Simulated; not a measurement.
Structure of liquid or glassy (it is in mid-quench) Si54O48N40 (periodic cell): The frame is taken from the quench, at a set temperature of 1485 K (mean kinetic temperature of the ramp that ends there 1589 K), run with the CHGNet potential and a short-range wall. O and N atoms were pushed apart under 1.9 Å during the dynamics, to hinder bonds among them. The volume is set by the preparation, not predicted. It is a model cell: composition and starting density were chosen by hand, and all elements were melted together. The stretch lasted under a few ps.

```yaml
crystal:
  lattice:
    - [12.34813, 0.00000, 0.00000]
    - [0.00000, 12.34813, 0.00000]
    - [0.00000, 0.00000, 12.34813]
  atoms:
    - { symbol: Si, position: [0.13649, 0.33411, 0.84920] }
    - { symbol: Si, position: [0.48163, 0.80338, 0.50440] }
    - { symbol: Si, position: [0.40303, 0.52127, 0.21815] }
    - { symbol: Si, position: [0.61388, 0.44275, 0.71536] }
    - { symbol: Si, position: [0.27400, 0.11976, 0.90047] }
    - { symbol: Si, position: [0.67131, 0.79421, 0.49250] }
    - { symbol: Si, position: [0.17296, 0.96919, 0.77478] }
    - { symbol: Si, position: [0.77249, 0.90197, 0.65966] }
    - { symbol: Si, position: [0.96916, 0.92237, 0.95214] }
    - { symbol: Si, position: [0.59586, 0.29525, 0.89429] }
    - { symbol: Si, position: [0.85728, 0.46981, 0.24082] }
    - { symbol: Si, position: [0.60474, 0.35395, 0.48155] }
    - { symbol: Si, position: [0.46032, 0.43670, 0.57516] }
    - { symbol: Si, position: [0.62271, 0.47550, 0.08336] }
    - { symbol: Si, position: [0.51713, 0.85854, 0.71098] }
    - { symbol: Si, position: [0.23309, 0.17047, 0.66531] }
    - { symbol: Si, position: [0.10401, 0.36606, 0.64740] }
    - { symbol: Si, position: [0.34640, 0.67982, 0.81180] }
    - { symbol: Si, position: [0.80764, 0.56239, 0.83406] }
    - { symbol: Si, position: [0.85384, 0.15408, 0.98112] }
    - { symbol: Si, position: [0.41937, 0.21351, 0.46974] }
    - { symbol: Si, position: [0.98133, 0.96026, 0.69674] }
    - { symbol: Si, position: [0.96711, 0.70583, 0.72061] }
    - { symbol: Si, position: [0.07161, 0.69715, 0.49087] }
    - { symbol: Si, position: [0.01993, 0.08471, 0.11278] }
    - { symbol: Si, position: [0.17118, 0.92920, 0.04545] }
    - { symbol: Si, position: [0.70128, 0.30519, 0.31786] }
    - { symbol: Si, position: [0.91619, 0.86695, 0.45843] }
    - { symbol: Si, position: [0.39712, 0.44985, 0.85159] }
    - { symbol: Si, position: [0.32725, 0.64550, 0.42453] }
    - { symbol: Si, position: [0.19024, 0.74226, 0.64533] }
    - { symbol: Si, position: [0.85325, 0.14669, 0.72749] }
    - { symbol: Si, position: [0.66083, 0.10401, 0.16909] }
    - { symbol: Si, position: [0.28725, 0.27851, 0.26819] }
    - { symbol: Si, position: [0.82122, 0.73472, 0.06231] }
    - { symbol: Si, position: [0.83901, 0.68228, 0.30681] }
    - { symbol: Si, position: [0.24456, 0.51670, 0.05297] }
    - { symbol: Si, position: [0.04095, 0.47408, 0.04883] }
    - { symbol: Si, position: [0.77081, 0.31838, 0.13312] }
    - { symbol: Si, position: [0.98039, 0.06904, 0.34822] }
    - { symbol: Si, position: [0.19564, 0.17935, 0.40311] }
    - { symbol: Si, position: [0.73942, 0.94160, 0.02804] }
    - { symbol: Si, position: [0.17904, 0.27868, 0.07989] }
    - { symbol: Si, position: [0.58738, 0.02242, 0.40653] }
    - { symbol: Si, position: [0.01259, 0.08350, 0.55704] }
    - { symbol: Si, position: [0.11967, 0.71308, 0.93364] }
    - { symbol: Si, position: [0.90514, 0.33866, 0.82134] }
    - { symbol: Si, position: [0.56566, 0.61138, 0.86664] }
    - { symbol: Si, position: [0.58105, 0.82119, 0.98537] }
    - { symbol: Si, position: [0.33775, 0.74284, 0.04088] }
    - { symbol: Si, position: [0.62252, 0.08038, 0.76655] }
    - { symbol: Si, position: [0.52492, 0.08422, 0.97716] }
    - { symbol: Si, position: [0.70284, 0.16155, 0.55463] }
    - { symbol: Si, position: [0.20814, 0.50471, 0.54189] }
    - { symbol: O, position: [0.80815, 0.21817, 0.62346] }
    - { symbol: O, position: [0.39397, 0.60247, 0.31551] }
    - { symbol: O, position: [0.37033, 0.76297, 0.43291] }
    - { symbol: O, position: [0.27157, 0.22342, 0.15692] }
    - { symbol: O, position: [0.29703, 0.45595, 0.93792] }
    - { symbol: O, position: [0.94399, 0.47972, 0.13218] }
    - { symbol: O, position: [0.64974, 0.35511, 0.01143] }
    - { symbol: O, position: [0.03919, 0.69960, 0.83847] }
    - { symbol: O, position: [0.06630, 0.20922, 0.07657] }
    - { symbol: O, position: [0.95013, 0.11757, 0.22845] }
    - { symbol: O, position: [0.86893, 0.55466, 0.32909] }
    - { symbol: O, position: [0.85182, 0.69878, 0.18214] }
    - { symbol: O, position: [0.52176, 0.97778, 0.76187] }
    - { symbol: O, position: [0.51572, 0.49254, 0.16457] }
    - { symbol: O, position: [0.49001, 0.09404, 0.43997] }
    - { symbol: O, position: [0.89612, 0.59117, 0.74200] }
    - { symbol: O, position: [0.68893, 0.04654, 0.49609] }
    - { symbol: O, position: [0.15046, 0.51118, 0.66847] }
    - { symbol: O, position: [0.38758, 0.10467, 0.95574] }
    - { symbol: O, position: [0.21060, 0.01505, 0.93980] }
    - { symbol: O, position: [0.59762, 0.16909, 0.65941] }
    - { symbol: O, position: [0.94333, 0.14775, 0.45166] }
    - { symbol: O, position: [0.27924, 0.66629, 0.69774] }
    - { symbol: O, position: [0.13470, 0.08180, 0.34853] }
    - { symbol: O, position: [0.20144, 0.84248, 0.74221] }
    - { symbol: O, position: [0.42541, 0.83270, 0.61268] }
    - { symbol: O, position: [0.16671, 0.36986, 0.53080] }
    - { symbol: O, position: [0.93146, 0.94521, 0.35317] }
    - { symbol: O, position: [0.25244, 0.83966, 0.09770] }
    - { symbol: O, position: [0.64035, 0.40450, 0.36768] }
    - { symbol: O, position: [0.83761, 0.62049, 0.96498] }
    - { symbol: O, position: [0.47310, 0.34945, 0.90667] }
    - { symbol: O, position: [0.11074, 0.99165, 0.15265] }
    - { symbol: O, position: [0.64797, 0.33294, 0.78231] }
    - { symbol: O, position: [0.16211, 0.29594, 0.34050] }
    - { symbol: O, position: [0.81650, 0.43941, 0.85443] }
    - { symbol: O, position: [0.63930, 0.03380, 0.27477] }
    - { symbol: O, position: [0.58991, 0.55093, 0.97793] }
    - { symbol: O, position: [0.59971, 0.74616, 0.88109] }
    - { symbol: O, position: [0.85874, 0.26587, 0.05495] }
    - { symbol: O, position: [0.56716, 0.69993, 0.51303] }
    - { symbol: O, position: [0.41773, 0.79979, 0.79446] }
    - { symbol: O, position: [0.53465, 0.09087, 0.11332] }
    - { symbol: O, position: [0.73961, 0.73396, 0.37479] }
    - { symbol: O, position: [0.46366, 0.78214, 0.03974] }
    - { symbol: O, position: [0.34417, 0.20270, 0.58587] }
    - { symbol: O, position: [0.19725, 0.78650, 0.51088] }
    - { symbol: O, position: [0.33330, 0.40648, 0.25213] }
    - { symbol: N, position: [0.26023, 0.07537, 0.75610] }
    - { symbol: N, position: [0.64653, 0.82884, 0.66402] }
    - { symbol: N, position: [0.72942, 0.45079, 0.17234] }
    - { symbol: N, position: [0.69703, 0.81278, 0.07298] }
    - { symbol: N, position: [0.67067, 0.25768, 0.18758] }
    - { symbol: N, position: [0.17636, 0.27322, 0.73095] }
    - { symbol: N, position: [0.61047, 0.95076, 0.96146] }
    - { symbol: N, position: [0.00840, 0.94160, 0.54858] }
    - { symbol: N, position: [0.60052, 0.45843, 0.57620] }
    - { symbol: N, position: [0.32423, 0.19841, 0.37008] }
    - { symbol: N, position: [0.56273, 0.88295, 0.43695] }
    - { symbol: N, position: [0.04557, 0.95252, 0.81689] }
    - { symbol: N, position: [0.98444, 0.35076, 0.70645] }
    - { symbol: N, position: [0.46720, 0.34968, 0.46405] }
    - { symbol: N, position: [0.20953, 0.24770, 0.93911] }
    - { symbol: N, position: [0.46810, 0.43145, 0.70874] }
    - { symbol: N, position: [0.84539, 0.86452, 0.96357] }
    - { symbol: N, position: [0.33469, 0.60064, 0.11729] }
    - { symbol: N, position: [0.66143, 0.56707, 0.77713] }
    - { symbol: N, position: [0.86392, 0.21319, 0.85185] }
    - { symbol: N, position: [0.26559, 0.70270, 0.91711] }
    - { symbol: N, position: [0.66594, 0.22888, 0.45021] }
    - { symbol: N, position: [0.79519, 0.86740, 0.51761] }
    - { symbol: N, position: [0.76392, 0.06815, 0.08666] }
    - { symbol: N, position: [0.11144, 0.59546, 0.01213] }
    - { symbol: N, position: [0.95064, 0.73546, 0.42767] }
    - { symbol: N, position: [0.15837, 0.41955, 0.09595] }
    - { symbol: N, position: [0.95513, 0.05682, 0.98772] }
    - { symbol: N, position: [0.59118, 0.15410, 0.87958] }
    - { symbol: N, position: [0.07236, 0.83890, 0.00331] }
    - { symbol: N, position: [0.15809, 0.14892, 0.54756] }
    - { symbol: N, position: [0.05753, 0.70139, 0.62857] }
    - { symbol: N, position: [0.88762, 0.83268, 0.72901] }
    - { symbol: N, position: [0.83324, 0.33308, 0.27416] }
    - { symbol: N, position: [0.76044, 0.04178, 0.73756] }
    - { symbol: N, position: [0.96411, 0.09956, 0.67488] }
    - { symbol: N, position: [0.43818, 0.58403, 0.83723] }
    - { symbol: N, position: [0.34220, 0.52254, 0.51847] }
    - { symbol: N, position: [0.16990, 0.59710, 0.42516] }
    - { symbol: N, position: [0.02085, 0.39793, 0.92895] }
```

Level of theory: PBE, scalar-relativistic without spin-orbit coupling (plane waves to 420 eV, PAW). Sampling: the zone centre alone; Fermi-Dirac width 0.1 eV; no spin polarisation.

### Question
What static pressure (without the ions' kinetic part) does the frame have on this sampling and cutoff?

### Answer
-1.64 GPa

### Question
Give the forces on the atoms.

### Answer

```tsv
atom	Fx	Fy	Fz
Si1	-1.48	-1.30	2.95
Si2	-2.48	-2.61	-3.57
Si3	-2.32	-0.46	-0.47
Si4	-1.63	2.13	-0.22
Si5	-0.43	3.86	-1.37
Si6	0.23	0.29	-0.57
Si7	1.13	-2.35	1.33
Si8	-1.51	-3.19	0.83
Si9	0.89	-1.13	-2.57
Si10	-1.33	1.38	1.25
Si11	-1.16	-5.88	-4.31
Si12	0.36	0.50	-0.28
Si13	-4.02	2.73	-1.58
Si14	-0.52	-0.21	0.33
Si15	-1.23	-2.06	0.46
Si16	2.04	1.29	-5.95
Si17	0.13	1.83	0.53
Si18	1.61	4.29	-2.12
Si19	-2.02	3.24	0.92
Si20	-0.26	-0.09	1.44
Si21	-1.46	-0.95	1.11
Si22	-2.37	-4.54	-0.41
Si23	-3.07	0.89	4.44
Si24	2.74	0.46	-3.39
Si25	0.44	2.93	2.01
Si26	-0.69	-1.58	1.55
Si27	3.14	-2.02	-0.26
Si28	1.45	-0.05	1.25
Si29	3.02	-1.14	-1.66
Si30	-2.23	-5.38	0.24
Si31	0.28	3.77	-1.54
Si32	-2.29	0.77	-0.39
Si33	-2.55	3.84	0.38
Si34	-1.21	5.59	4.13
Si35	-3.07	1.16	-6.10
Si36	0.75	1.09	7.01
Si37	-2.09	2.99	-2.23
Si38	0.81	1.62	-2.58
Si39	1.84	2.99	1.62
Si40	2.59	1.00	-1.06
Si41	-2.85	1.12	3.68
Si42	-0.97	-2.01	-1.01
Si43	-1.02	0.20	-2.37
Si44	2.94	-3.24	-0.11
Si45	4.10	2.51	-6.28
Si46	1.05	-1.35	3.09
Si47	3.72	5.47	0.57
Si48	2.80	2.86	-0.46
Si49	0.42	-1.20	1.74
Si50	-1.33	-1.96	0.90
Si51	-1.55	-0.98	-3.71
Si52	-0.75	-3.47	1.71
Si53	-0.70	-0.42	3.99
Si54	-0.38	-0.30	-1.54
O55	-1.36	-0.30	-0.52
O56	0.12	0.61	1.55
O57	2.29	1.80	0.44
O58	-0.30	-1.14	-3.19
O59	-0.48	0.10	-0.65
O60	-1.47	0.03	2.14
O61	-0.23	-0.97	-1.41
O62	-1.48	0.51	-2.89
O63	-0.04	-1.55	1.81
O64	0.69	-1.24	-1.27
O65	0.12	3.07	2.30
O66	1.21	0.43	-1.43
O67	1.73	3.57	0.46
O68	2.09	-0.95	-0.84
O69	-2.59	3.02	0.90
O70	-0.18	1.92	-0.76
O71	0.33	-1.59	-0.20
O72	-0.27	-2.86	-1.12
O73	3.72	-0.47	0.65
O74	-1.96	-3.94	2.30
O75	1.91	-1.80	-0.41
O76	1.02	-2.09	0.27
O77	0.76	-1.22	0.58
O78	-4.42	-2.50	-0.98
O79	0.02	1.73	-1.20
O80	0.23	2.00	1.76
O81	-0.39	1.28	-0.06
O82	0.27	1.04	-0.93
O83	2.86	-0.73	-0.70
O84	-0.38	3.05	-1.04
O85	-1.09	1.79	0.37
O86	-0.37	0.42	-0.05
O87	0.24	0.83	-2.80
O88	1.24	0.67	-0.57
O89	0.94	-1.01	-2.00
O90	1.22	-4.66	0.08
O91	-0.23	-0.47	3.04
O92	0.70	-0.56	2.71
O93	-0.19	-2.51	-0.39
O94	0.33	-1.16	-1.55
O95	1.27	0.43	-0.33
O96	0.88	-1.27	0.97
O97	0.57	0.95	-2.26
O98	-0.27	-0.55	-0.80
O99	-0.76	0.23	0.09
O100	1.34	-0.06	0.41
O101	-2.51	-1.43	3.18
O102	1.00	-0.22	-0.80
N103	-0.25	-1.10	2.72
N104	1.25	1.33	-1.01
N105	0.04	2.96	-3.26
N106	-0.39	-1.65	1.00
N107	-4.28	-7.39	2.63
N108	-0.28	2.97	0.57
N109	-1.33	3.51	0.01
N110	-0.44	0.78	1.95
N111	2.60	-1.43	-0.56
N112	3.24	-0.93	0.12
N113	2.74	2.74	-1.37
N114	-0.49	0.80	0.28
N115	-1.65	-0.39	1.80
N116	-0.71	-3.44	1.30
N117	0.97	-1.02	-0.37
N118	-2.31	-0.82	3.63
N119	1.21	-0.19	1.72
N120	-0.67	0.43	-1.41
N121	1.61	-1.60	0.09
N122	-1.23	-1.71	0.04
N123	-0.81	1.80	2.78
N124	-0.13	5.09	-3.04
N125	-1.90	0.19	2.33
N126	0.99	-0.30	-2.60
N127	1.12	-0.99	0.99
N128	0.73	-0.35	-1.46
N129	1.35	-3.43	1.39
N130	0.82	0.39	2.06
N131	0.45	2.08	1.60
N132	0.21	0.76	-1.09
N133	-3.03	-1.51	0.02
N134	1.61	-0.42	-1.86
N135	0.26	1.98	-1.65
N136	1.49	0.45	0.10
N137	-0.85	-1.96	0.10
N138	0.78	-1.35	3.09
N139	-1.08	-0.31	0.81
N140	2.24	0.82	0.52
N141	-0.18	0.31	2.89
N142	0.66	-2.29	-3.13
```
(forces in eV/Å)
